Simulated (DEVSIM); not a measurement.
Structure: Pd/Ta2O5/SiO2/p-Si capacitor, at 250 K.

```csv
layer (left to right),material,thickness (nm),Na (cm⁻³)
1,Ta2O5,2.00,-
2,SiO2,0.760,-
3,Si,360,1.2e18
```

Metal gate on the left, work function 5.2 eV. Fixed charge at the semiconductor interface 9.3e10 cm⁻² (in units of +e); no interface traps.

Constants are typed, rounded textbook-type inputs, not results; the design itself was drawn at random and stands for no fabricated device. Values at 300 K; Nc and Nv go as T^1.5, mobilities as T to minus their exponent, the gap by Varshni's rule with the affinity fixed.

```tsv
parameter	Ta2O5	SiO2	Si
gap (eV)	4.4	9	1.124
affinity (eV)	3.3	0.9	4.05
permittivity	24	3.9	11.7
Nc (cm⁻³)	-	-	2.86e19
Nv (cm⁻³)	-	-	3.1e19
Varshni α (eV/K)	-	-	0.000473
Varshni β (K)	-	-	636
```

Model (solved in DEVSIM): 1D Poisson equation in equilibrium, Boltzmann statistics, complete ionisation; no quantum confinement or tunnelling. Metal contacts follow the ideal Schottky-Mott rule: no Fermi-level pinning, no interface dipoles.

Question: Tabulate band edges, carrier densities and field at 0.8 V on the gate.

Answer: Energies count from the Fermi level of the right contact; mesh points crowd at the junctions.

```json
[
 {"x (μm)": "0.000", "Ec (eV)": "1.100", "Ev (eV)": "-3.300", "n (cm⁻³)": "< 1e2", "p (cm⁻³)": "< 1e2", "field (V/cm)": "210000"},
 {"x (μm)": "0.0006438", "Ec (eV)": "1.114", "Ev (eV)": "-3.286", "n (cm⁻³)": "< 1e2", "p (cm⁻³)": "< 1e2", "field (V/cm)": "210000"},
 {"x (μm)": "0.001203", "Ec (eV)": "1.126", "Ev (eV)": "-3.274", "n (cm⁻³)": "< 1e2", "p (cm⁻³)": "< 1e2", "field (V/cm)": "210000"},
 {"x (μm)": "0.001828", "Ec (eV)": "1.139", "Ev (eV)": "-3.261", "n (cm⁻³)": "< 1e2", "p (cm⁻³)": "< 1e2", "field (V/cm)": "210000"},
 {"x (μm)": "0.002393", "Ec (eV)": "3.596", "Ev (eV)": "-5.404", "n (cm⁻³)": "< 1e2", "p (cm⁻³)": "< 1e2", "field (V/cm)": "1300000"},
 {"x (μm)": "0.002841", "Ec (eV)": "0.496", "Ev (eV)": "-0.640", "n (cm⁻³)": "2.1e9", "p (cm⁻³)": "3000000", "field (V/cm)": "450000"},
 {"x (μm)": "0.003807", "Ec (eV)": "0.539", "Ev (eV)": "-0.597", "n (cm⁻³)": "2.9e8", "p (cm⁻³)": "2.2e7", "field (V/cm)": "440000"},
 {"x (μm)": "0.006238", "Ec (eV)": "0.640", "Ev (eV)": "-0.496", "n (cm⁻³)": "2800000", "p (cm⁻³)": "2.3e9", "field (V/cm)": "390000"},
 {"x (μm)": "0.009828", "Ec (eV)": "0.768", "Ev (eV)": "-0.368", "n (cm⁻³)": "7200", "p (cm⁻³)": "8.9e11", "field (V/cm)": "320000"},
 {"x (μm)": "0.01619", "Ec (eV)": "0.936", "Ev (eV)": "-0.200", "n (cm⁻³)": "< 1e2", "p (cm⁻³)": "2.2e15", "field (V/cm)": "210000"},
 {"x (μm)": "0.02748", "Ec (eV)": "1.060", "Ev (eV)": "-0.076", "n (cm⁻³)": "< 1e2", "p (cm⁻³)": "6.8e17", "field (V/cm)": "33000"},
 {"x (μm)": "0.05589", "Ec (eV)": "1.072", "Ev (eV)": "-0.064", "n (cm⁻³)": "< 1e2", "p (cm⁻³)": "1.2e18", "field (V/cm)": "10"},
 {"x (μm)": "0.09786", "Ec (eV)": "1.072", "Ev (eV)": "-0.064", "n (cm⁻³)": "< 1e2", "p (cm⁻³)": "1.2e18", "field (V/cm)": "≈ 0"},
 {"x (μm)": "0.1722", "Ec (eV)": "1.072", "Ev (eV)": "-0.064", "n (cm⁻³)": "< 1e2", "p (cm⁻³)": "1.2e18", "field (V/cm)": "≈ 0"},
 {"x (μm)": "0.2746", "Ec (eV)": "1.072", "Ev (eV)": "-0.064", "n (cm⁻³)": "< 1e2", "p (cm⁻³)": "1.2e18", "field (V/cm)": "≈ 0"},
 {"x (μm)": "0.3135", "Ec (eV)": "1.072", "Ev (eV)": "-0.064", "n (cm⁻³)": "< 1e2", "p (cm⁻³)": "1.2e18", "field (V/cm)": "≈ 0"},
 {"x (μm)": "0.3345", "Ec (eV)": "1.072", "Ev (eV)": "-0.064", "n (cm⁻³)": "< 1e2", "p (cm⁻³)": "1.2e18", "field (V/cm)": "≈ 0"},
 {"x (μm)": "0.3473", "Ec (eV)": "1.072", "Ev (eV)": "-0.064", "n (cm⁻³)": "< 1e2", "p (cm⁻³)": "1.2e18", "field (V/cm)": "≈ 0"},
 {"x (μm)": "0.3563", "Ec (eV)": "1.072", "Ev (eV)": "-0.064", "n (cm⁻³)": "< 1e2", "p (cm⁻³)": "1.2e18", "field (V/cm)": "≈ 0"},
 {"x (μm)": "0.3596", "Ec (eV)": "1.072", "Ev (eV)": "-0.064", "n (cm⁻³)": "< 1e2", "p (cm⁻³)": "1.2e18", "field (V/cm)": "≈ 0"},
 {"x (μm)": "0.3615", "Ec (eV)": "1.072", "Ev (eV)": "-0.064", "n (cm⁻³)": "< 1e2", "p (cm⁻³)": "1.2e18", "field (V/cm)": "≈ 0"},
 {"x (μm)": "0.3628", "Ec (eV)": "1.072", "Ev (eV)": "-0.064", "n (cm⁻³)": "< 1e2", "p (cm⁻³)": "1.2e18", "field (V/cm)": "≈ 0"}
]
```
